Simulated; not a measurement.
monolayer 1T SnS2 under biaxial strain, atoms relaxed at each strain; no spin-orbit coupling. Depth of the valence edge below the vacuum level, read on the runs' k-meshes; the valley that forms the edge may change with strain.

The numbers are results of PBE (plane waves to 420 eV, PAW), not measurements.

| run | strain (%) | valence edge below vacuum (eV) |
|---|---|---|
| -4 % | -4 | 6.47 |
| -2 % | -2 | 6.68 |
| +0 % | 0 | ? |
| +2 % | 2 | 6.96 |
| +4 % | 4 | 6.99 |
| +6 % | 6 | 6.94 |

**Question.** Fit a straight line y = a·x + b by least squares to the 5 complete rows (x: strain (%); y: valence edge below vacuum (eV)).

**Answer.** the means are x̄ = 1.20 and ȳ = 6.8080; Σ(x − x̄)² = 68.800 and Σ(x − x̄)(y − ȳ) = 3.4320, so a = 0.050 and b = ȳ − a·x̄ = 6.748. The largest residual is 0.112. This slope is only an average over the range: going from -4 % towards +6 %, the depth first rises steeply, flattens between +2 % and +4 % and falls again between +4 % and +6 %, so a straight line describes it poorly.

**Question.** What does the line predict for the withheld row, +0 %, and what did the calculation give?

**Answer.** the line gives 6.75; the calculation gave 6.83, a miss of 0.08. It comes from the curvature of the data, which a straight line can't follow, and not from rounding: the line lies too low in the middle of the range and too high at both ends.
